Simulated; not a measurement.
Cost and result by functional for the adsorption energy of Cl on the 1x1 (0001) surface of TiB2 (cut with top plane 2 B), one in a 2x2 cell, started at the site 'top B', in the program (plane waves, PAW). Single points on the PBE structure, on one kind of machine; costs are rough ratios of the slab run's core time (references not counted) to the cheapest single point. r2SCAN's cost holds its higher cutoff (500 against 420 eV). The yardstick is r2SCAN, the highest level run here, not a measurement.

Slab: 45 atoms, 9.5 Å thick at the start under the adsorbate (thin: gaps and levels are the slab's own); k 5x5x1, smearing 0.1 eV, dipole-corrected; 20 atoms held, the rest relaxed; held to the start's symmetry, so lower structures may exist; no spin, no spin-orbit, no U, no dispersion correction. At the end it is bonded to B. In PBE it is, or lies within 0.03 eV of, the lowest of the starts that converged. These notes are the PBE run's. Adsorption energies are against ½ Cl2(g). A negative adsorption energy means that the adsorbate is more stable on the surface than in its reference.

```
functional                     relative cost  adsorption energy (eV)  less r2SCAN (eV)
-----------------------------  -------------  ----------------------  ----------------
RPBE                                       1                   -1.33              0.32
r2SCAN                                     2                   -1.65              0.00
PBE (the relaxed run's value)              –                   -1.51              0.14
```

Of the other levels, PBE lies closest to r2SCAN (0.14 eV) and RPBE furthest (0.32 eV). Differences are of unrounded values. Closeness to the yardstick is no proof of accuracy.

The program is a quantum-chemistry and plane-wave code.
